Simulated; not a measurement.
Given:

```
ZnS
1.0
    0.01363     2.70887     2.67742
    2.70887     0.01363     2.67742
    2.72250     2.72250     0.00000
Zn S
1 1
Direct
  0.00088   0.00088   0.99912
  0.24912   0.24912   0.25088
```

These are r2SCAN with spin-orbit coupling, rigid bands (plane waves, PAW) values and carry that method's errors. Condition of this run: uniaxial stress along [110] of -1 GPa (compression positive) (the target of the relaxation). How the cell was made: cell and atoms relaxed with r2SCAN, then loaded as said.

Q: Predict the electron conductivity mass (n e² τ/σ) at 300 K, by direction if it differs.

A: 0.20 mₑ.

Q: What conductivity effective mass do dilute holes have at 300 K?

A: 0.84 (x), 0.84 (y), 0.82 (z) mₑ, from the diagonal of the conductivity tensor along the cubic axes. These hide the main anisotropy: the tensor has a large negative xy term, so holes are clearly heavier along the stress axis [110] and lighter along [1-10].

Q: And the band gap?

A: 2.64 eV at this level; semilocal functionals usually fall short of the measured gap.

Rigid bands, one relaxation time for all states, no polarons.
